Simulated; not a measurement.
Short convergence ladders for the (100) slab of SnO2 (cut from a parent of space group no. 136; 12 atoms in the cell)

```yaml
crystal:
  lattice:
    - [4.72578, 0.00000, 0.00000]
    - [0.00000, 3.18043, 0.00000]
    - [0.00000, 0.00000, 22.91289]
  atoms:
    - { symbol: Sn, position: [0.00000, 0.00000, 0.44844] }
    - { symbol: Sn, position: [0.50000, 0.50000, 0.34531] }
    - { symbol: O, position: [0.30700, 0.00000, 0.30551] }
    - { symbol: O, position: [0.19300, 0.50000, 0.40863] }
    - { symbol: O, position: [0.80700, 0.50000, 0.48824] }
    - { symbol: O, position: [0.69300, 0.00000, 0.38512] }
    - { symbol: Sn, position: [0.00000, 0.00000, 0.65469] }
    - { symbol: Sn, position: [0.50000, 0.50000, 0.55156] }
    - { symbol: O, position: [0.30700, 0.00000, 0.51176] }
    - { symbol: O, position: [0.19300, 0.50000, 0.61488] }
    - { symbol: O, position: [0.80700, 0.50000, 0.69449] }
    - { symbol: O, position: [0.69300, 0.00000, 0.59137] }
```

Base method: PBE (plane waves, PAW).

Base settings: basis.ecutwfc = 420 eV; kpoints.mp_grid.grid = 3 5 1; hamiltonian.xc = pbe; hamiltonian.pseudopotentials = {kind: paw} (the program's default PAW files); scf.occupations.method = fermi_dirac; scf.occupations.width = 0.01 eV.

The count of work is k-points × plane waves × bands × iterations; it is no time. Core times come from one kind of shared machine, to one figure; runs under 30 s give none.

**The k-point mesh**

Only quantities that move along the ladder and can be compared are tabulated.

```csv
kpoints.mp_grid.grid,free energy less the last step's (meV/atom),largest difference of a force vector from the last step's (eV/Å),gap on the mesh (eV),count of work / last,core time / last (rough)
2 2 1,98.26,0.262,1.487,0.057,–
2 3 1,12.82,0.059,1.513,0.057,–
3 4 1,2.21,0.014,1.513,0.086,–
3 5 1,0.53,0.008,1.476,0.086,–
4 6 1,0.14,0.002,1.510,0.17,–
5 7 1,0.04,0.000,1.476,0.17,–
5 8 1,0.02,0.000,1.482,0.21,–
6 9 1,0.00,0.000,1.480,0.29,0.3
7 10 1,-0.02,0.000,1.475,0.34,0.3
8 12 1,0.00,0.000,1.474,0.50,0.4
10 14 1,0.00,0.000,1.476,0.69,0.6
11 17 1,0.00,0.000,1.474,0.77,0.7
13 19 1,0.00,0.000,1.474,1.0,1
```

Coarsest kpoints.mp_grid.grid that holds the free energy within 5 meV/atom of the last step, with all finer ones: 3 4 1, at 0.086 of the last step's count of work; the step before is off by 13 meV/atom.

Coarsest kpoints.mp_grid.grid that holds the forces within 0.02 eV/Å of the last step, with all finer ones: 3 4 1, at 0.086 of the last step's count of work; the step before is off by 0.059 eV/Å.

The gap on the mesh jumps up and down from mesh to mesh; it is no smooth measure of convergence.

**The depth of the slab**

On a (100) slab of SnO2 (cut from a parent of space group no. 136; 6 atoms in the cell), and deeper slabs.

Surface energy = (E_slab − N e_bulk)/2A, with e_bulk from the bulk crystal on its finest mesh (396 k-points); errors per atom of slab and bulk, whose meshes differ, grow with N. The bulk cell stands at 12.7 GPa at this level, so the slab is strained in the plane.

The mesh stays at the base's, so the ladder's end is converged at best in this setting alone.

Only quantities that move along the ladder and can be compared are tabulated.

```tsv
atoms	unrelaxed surface energy (J/m²)	gap on the mesh (eV)	count of work / last	core time / last (rough)
6	1.297	1.552	0.063	–
12	1.310	1.476	0.18	–
18	1.312	1.470	0.33	–
24	1.313	1.451	0.52	0.4
30	1.315	1.434	0.74	0.6
36	1.317	1.418	1.0	1
```

State of the gap on the mesh at the end of the ladder: still drifting one way, by 0.034 eV over the last two steps, so the last step is no safe reference.

State of the unrelaxed surface energy at the end of the ladder: still drifting one way, by 0.003 J/m² over the last two steps, so the last step is no safe reference.

On the base run: the starting cell has typed, rounded lattice constants, without a prior relaxation at this level. The slab is cut from that crystal, and its faces are unrelaxed. Its lattice was rescaled by up to half a per cent. Spin polarisation is off, though cut faces can carry moments; a gap of a slab can lie between surface states. In the base run, forces exceed 1 eV/Å.

Keys are those of the program.
